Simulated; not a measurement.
We consider In2Se3 (trigonal P-3m1 but for tiny distortions, which lower the cell as run to P-1; structure not from a measured cell), described by r²SCAN+SOC (PAW).

Run with plane-wave cutoff 560 eV, 10×10×4 k mesh (along the axes of the cell as run), Fermi–Dirac smearing 0.01 eV, PAW data made under PBE.

Cell (relaxed with PBE-D3(BJ)):

In2Se3 is taken in the trigonal space group P-3m1 (No. 164), Pearson symbol hP5. Lattice parameters: a = b = 3.967 Å, c = 9.385 Å, α = β = 90.00°, γ = 120.00°. In on 2d sees 3 Se at 2.658 Å and 3 Se at 2.948 Å (octahedral). Se1 on 1a is coordinated by 6 In at 2.948 Å (octahedral). Se2 on 2d sees 3 In at 2.658 Å (trigonal pyramidal). (Neighbours: up to the widest gap in distance over summed covalent radii, below 1.35, at either atom; cation-cation and far metal-metal contacts left out.)

### Question
Estimate the band gap, smallest direct gap on the k points sampled and Γ–Γ gap that the calculation returns.

### Answer

- band gap = 0.10 eV (indirect)
- smallest direct gap on the k points sampled = 0.76 eV
- Γ–Γ gap = 1.30 eV

Note: cell and atoms aren't relaxed at this level (largest force 0.28 eV/Å, pressure 0.3 GPa); the spacing of the layers is that of the PBE-D3(BJ) cell.

Static lattice: no zero-point or thermal effects.

Computing time: roughly 90 core-minutes.
